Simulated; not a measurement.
Take CsPbCl3 in the cubic perovskite structure (space group Pm-3m, No. 221; a = 5.736 Å) as the base. Axes: x, y, z lie along the cube axes.

Calculations: PBE, without spin-orbit coupling.

Before the change:

The band gap is 2.21 eV.

Perturbation: biaxial strain −0.98 %, plane normal [001], relaxed out of plane (Cartesian); in-plane vectors clamped, the third vector and the atoms free.

Question: Predict the new energy relative to the base and band gap.

Answer: The energy increases by 1.3 meV/atom; the band gap decreases by 0.12 eV to 2.09 eV.

With Pb present, leaving out spin-orbit coupling can change the band edges. Stability against distortions was not tested. Many cubic perovskites are stable only at high temperature; tilts and polar distortions were not tested. This is not the structure that CsPbCl3 has at room temperature and ambient pressure.
